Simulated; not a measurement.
**SrTiO3, response to strain**

The reference is SrTiO3 in the cubic perovskite structure (space group Pm-3m, No. 221; a = 3.936 Å). Axes: x, y, z lie along the cube axes.

Strains are applied to the cell and any free atomic positions relax; under biaxial strain the out-of-plane vector relaxes too.

Levels (PAW, earlier PAW set): PBE (420 eV, no SOC); r2SCAN (500 eV, spin-orbit coupling left out); HSE06 (420 eV, no SOC); PBE+SOC (420 eV, with spin-orbit coupling).

Band gaps by level, all at the geometries relaxed with PBE:

```tsv
case	PBE	r2SCAN	HSE06	PBE+SOC
base	1.85 eV	2.21 eV	3.28 eV	1.83 eV
biaxial strain +0.79 %, plane normal [001], relaxed out of plane	1.80 eV	[?]	3.24 eV	1.79 eV
isotropic strain −1.14 %	1.91 eV	2.29 eV	[?]	1.90 eV
isotropic strain +0.90 %	1.79 eV	[?]	3.21 eV	1.78 eV
```

Question: Complete the table.

Answer: 
- biaxial strain +0.79 %, plane normal [001], relaxed out of plane, r2SCAN: 2.17 eV
- isotropic strain −1.14 %, HSE06: 3.37 eV
- isotropic strain +0.90 %, r2SCAN: 2.15 eV

Single points use the geometry relaxed with PBE. HSE06 gaps are upper bounds (no full band path). Differences between runs with and without spin-orbit coupling are approximate. Stability against distortions was not tested. The runs without spin-orbit coupling are not spin-polarised. Many cubic perovskites are stable only at high temperature; tilts and polar distortions were not tested.
